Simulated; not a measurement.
A geometry from early in the relaxation of a constructed model of the (110) surface of bcc V, a layer of Al in place of the second plane (bottom of the slab: a bare face, its two planes held).

```yaml
crystal:
  lattice:
    - [2.59563, 0.00000, 0.00000]
    - [-0.86521, 2.44719, 0.00000]
    - [0.00000, 0.00000, 26.50000]
  atoms:
    - { symbol: V, position: [0.50000, 0.50000, 0.30731] }
    - { symbol: V, position: [0.00000, 0.00000, 0.38728] }
    - { symbol: V, position: [0.50000, 0.50000, 0.46589] }
    - { symbol: V, position: [0.00000, 0.00000, 0.54393] }
    - { symbol: Al, position: [0.50000, 0.50000, 0.62224] }
    - { symbol: V, position: [0.00000, 0.00000, 0.70004] }
```

Slab: 6 atoms, 10.2 Å thick at the start (thin: gaps and levels are the slab's own); k 15x15x1, smearing 0.1 eV, dipole-corrected; one frame; held to the start's symmetry, so lower structures may exist; no spin, no spin-orbit, no U.

Problem. Which of the free atoms feel forces over three tenths of the largest in PBE, and what are they? Held atoms (counted from 1): 1, 2.

Solution. 

```csv
atom,Fx (eV/Å),Fy,Fz
V4,0.00,0.00,-0.70
V6,0.00,0.00,0.60
```
